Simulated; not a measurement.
## Re on the Mo site (bcc Mo host)

The numbers are results of PBE, PAW (plane waves to 420 eV), not measurements. Details: 54-site cell; 4×4×4 shifted k-points; start: the Mo site; no spin–orbit coupling; finite-size errors of tenths of an eV; the relaxation kept the symmetry of the starting site.

Neighbours after relaxation, in Å: of the Re atom: Mo 2.73, Mo 2.73, Mo 2.73, Mo 2.73, Mo 2.73, Mo 2.73, Mo 2.73, Mo 2.73 (the shell may go on).

Formation energies E_f are those of the neutral cell. Chemical conditions: host crystal and elements as references (Δμ(Mo) = 0.00 eV, Δμ(Re) = 0.00 eV; Re taken from its element, since no compound that bounds it was computed at this level; only phases computed here count, gases as isolated molecules at 0 K). Reference phases: Mo: bcc Mo, Re: hcp Re.

```csv
charge,moment (μB),point group,largest move off a lattice site (Å),"E_f, host crystal and elements as references (eV)"
0,not spin-polarised,Oh,0.00,0.01
```

Point groups are those of the whole cell at tolerances of 0.03 and 0.1 Å ("near" where only the looser one holds); none is given for unsettled states.

All states together cost around 8 core-minutes (rough).
